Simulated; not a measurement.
# How the enthalpy of formation of HfS2 (model structure, started from the fluorite type, Fm-3m, No. 225, 3 atoms in the cell) moves with the method

No measured value is used here.

| level (code) | value (eV/atom) |
|---|---|
| PBE | -1.220 |
| PBEsol | -1.278 |
| PBE-D3(BJ) | ___ |

Problem. Some entries are withheld; supply them.

Solution. 
- PBE-D3(BJ), value (eV/atom): -1.307

Density-functional levels without +SOC have no spin–orbit coupling, which shifts binding energies of heavy elements. Each level is taken at its own relaxed cell. The program's density-functional and Hartree–Fock values are scalar-relativistic unless marked +SOC, with PAW data made under PBE.

A model structure was made by putting elements into a prototype or built by hand; it is no filed structure, need not be a known phase, and can be a saddle point held by its symmetry.
